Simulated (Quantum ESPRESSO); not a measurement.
Input and output of a self-consistent single point for Co (Fm-3m, 1 atom in the cell) (Quantum ESPRESSO).

Level of theory: LDA (PZ), GBRV 1.5 ultrasoft (LDA) pseudopotentials (plane waves; Quantum ESPRESSO).

The change in words: lattice scaled by 0.98. Reference geometry:
```xyz
1
Lattice="0.0000 1.7400 1.7400 1.7400 0.0000 1.7400 1.7400 1.7400 0.0000" Properties=species:S:1:pos:R:3 pbc="T T T"
Co     0.0000     0.0000     0.0000
```
Moments meant for the start (each program seeds them in its own way; μB, in the order of the atoms Co): 3.0.

Reference input (self-consistent single point, DFT, LDA (PZ), plane waves, GBRV 1.5 ultrasoft (LDA) pseudopotentials): ecutwfc = 50 Ry; ecutrho = 400 Ry; occupations = smearing; smearing = fd; degauss = 0.0073499 Ry; nspin = 2; potentials = {Co: co_lda_v1.2.uspp.F.UPF}; K_POINTS = automatic 13 13 13 0 0 0; conv_thr = 1e-10 Ry; mixing_beta = 0.3. This run's input differs from it in these lines:

```diff
@@ -31,5 +31,5 @@
 CELL_PARAMETERS angstrom
-   0.0000000000     1.7399670000     1.7399670000
-   1.7399670000     0.0000000000     1.7399670000
-   1.7399670000     1.7399670000     0.0000000000
+   0.0000000000     1.7051680000     1.7051680000
+   1.7051680000     0.0000000000     1.7051680000
+   1.7051680000     1.7051680000     0.0000000000
```

Output (repeated stretches shortened):

```
     Self-consistent Calculation

     iteration #  1     ecut=    50.00 Ry     beta= 0.30

     total energy              =    -296.97876335 Ry
     estimated scf accuracy    <       6.61851735 Ry

     total magnetization       =     1.20 Bohr mag/cell
     absolute magnetization    =     1.25 Bohr mag/cell

     iteration #  2     ecut=    50.00 Ry     beta= 0.30

     total energy              =    -298.31663173 Ry
     estimated scf accuracy    <       0.13873480 Ry

     total magnetization       =     1.65 Bohr mag/cell
     absolute magnetization    =     1.76 Bohr mag/cell

     iteration #  3     ecut=    50.00 Ry     beta= 0.30

   [... lines left out ...]

     total magnetization       =     1.68 Bohr mag/cell
     absolute magnetization    =     1.78 Bohr mag/cell

   [... 7 blocks of this kind left out ...]

     iteration # 11     ecut=    50.00 Ry     beta= 0.30

     total energy              =    -298.34327353 Ry
     estimated scf accuracy    <          4.0E-10 Ry

     total magnetization       =     1.59 Bohr mag/cell
     absolute magnetization    =     1.68 Bohr mag/cell

     iteration # 12     ecut=    50.00 Ry     beta= 0.30

     Magnetic moment per site  (integrated on atomic sphere of radius R)
     atom   1 (R=0.413)  charge= 15.5486  magn=  1.6325
     End of self-consistent calculation

     Number of k-points >= 100: set verbosity='high' to print the bands.

     the Fermi energy is    20.1645 ev

!    total energy              =    -298.34327353 Ry
     estimated scf accuracy    <          2.1E-11 Ry
     smearing contrib. (-TS)   =      -0.00254481 Ry
     internal energy E=F+TS    =    -298.34072872 Ry

     total magnetization       =     1.59 Bohr mag/cell
     absolute magnetization    =     1.68 Bohr mag/cell

     convergence has been achieved in  12 iterations

     Forces acting on atoms (cartesian axes, Ry/au):

     atom    1 type  1   force =     0.00000000    0.00000000    0.00000000

     Total force =     0.000000     Total SCF correction =     0.000000

          total   stress  (Ry/bohr**3)                   (kbar)     P=       38.53
   0.00026192  -0.00000000  -0.00000000           38.53       -0.00       -0.00
   0.00000000   0.00026192  -0.00000000            0.00       38.53       -0.00
  -0.00000000   0.00000000   0.00026192           -0.00        0.00       38.53

   JOB DONE.
```

The run converged in 12 iterations. Against the reference run the free energy drops by 13.5 meV/atom, the pressure goes from -11.61 to 3.85 GPa and the size of the net moment goes from 1.62 to 1.59 μB/atom.

The starting cell comes from a database of computed structures (which also holds hypothetical and non-ambient phases and stackings), without a prior relaxation at this level. Its lattice was rescaled by a random factor within 2.5 % of one. For this run, on top of that: lattice scaled by 0.98. With one magnetic atom in the cell only a parallel order is possible. With a pressure of about 4 GPa the cell is away from its equilibrium volume at this level.
